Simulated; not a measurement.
## Te2Au (C2/m, No. 12)

Calculation: BLYP (PAW).

Run with plane-wave cutoff 520 eV, 14×14×12 k mesh (along the axes of the cell as run), Fermi–Dirac smearing 0.05 eV, scalar-relativistic PAW data made under PBE.

Cell: relaxed at this level, in the average C2/m structure of calaverite; the real crystal's incommensurate modulation is left out.

```
Property                                           Result
------------------------------------------  -------------
equilibrium volume per atom                 31.44 Å³/atom
bulk modulus B0                                  18.0 GPa
band gap                                             none
pressure derivative B′ of the bulk modulus           11.0
```

Note: the cell is over a tenth larger than the published one: the level's own overestimate first of all, though another phase or state, or a fault of the published cell, is possible; the bulk modulus comes from volumes at which shape and atoms were relaxed.

Spin–orbit coupling is not included; it can open a gap where bands touch, and shift volumes and moduli.

Computed values are for the static lattice.
